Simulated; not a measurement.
This concerns the energy of one form of GeO2 over another. The value is E(A) − E(B), in meV per atom.

A: GeO2 (quartz type, P3₂21), 9 atoms in the cell, k-point mesh 12×12×6 on the run's own vectors.
```
CELL_PARAMETERS angstrom
      5.09178     0.00000     0.00000
     -2.54589     4.40961     0.00000
      0.00000     0.00000     5.76853
ATOMIC_POSITIONS crystal
  Ge 0.54446 0.54446 0.50000
  Ge 0.45554 0.00000 0.16667
  Ge 0.00000 0.45554 0.83333
  O  0.29835 0.39720 0.74200
  O  0.60280 0.90114 0.40867
  O  0.09886 0.70165 0.07533
  O  0.39720 0.29835 0.25800
  O  0.90114 0.60280 0.59133
  O  0.70165 0.09886 0.92467
```

B: GeO2 (rutile, P4₂/mnm), 6 atoms in the cell, k-point mesh 12×8×8 on the run's own vectors.
```yaml
crystal:
  lattice:
    - [0.00000, 0.00000, 2.90548]
    - [4.48803, 0.00000, 0.00000]
    - [0.00000, 4.48803, 0.00000]
  atoms:
    - { symbol: Ge, position: [0.50000, 0.50000, 0.50000] }
    - { symbol: Ge, position: [0.00000, 0.00000, 0.00000] }
    - { symbol: O, position: [0.00000, 0.69287, 0.69287] }
    - { symbol: O, position: [0.00000, 0.30713, 0.30713] }
    - { symbol: O, position: [0.50000, 0.80713, 0.19287] }
    - { symbol: O, position: [0.50000, 0.19287, 0.80713] }
```

Computed with an electronic-structure code (plane waves, PAW), its PAW set soft_1, cutoff 420 eV. The structures are at rest with PBE; other levels are single points on them. HSE06 runs on coarser k-point meshes, mended by the PBE difference between the two meshes. Neutral cells; Fermi-Dirac smearing of at most 0.05 eV in the solids, energies taken to zero width. The lattices are those relaxed with PBE, so at other levels the solids can be strained, which adds to the spread. A dispersion term (D3(BJ), or D4 for r2SCAN) was computed beside these levels and is taken off wherever the name lacks it. Static lattices, no vibrational contributions. Cells are local rest points, mostly with their start's symmetry.

What value does PBE give?

-3 meV/atom for A less B, so GeO2 (quartz type, P3₂21) (A) lies lower.

List the value at the remaining levels and say how far they part.


```json
[
 {"Level": "HSE06", "value (meV/atom)": "7", "less PBE": "10"}
]
```

The levels span 10 meV/atom, from PBE (-3) to HSE06 (7). They disagree on the sign.

The program is a code for electronic structure.
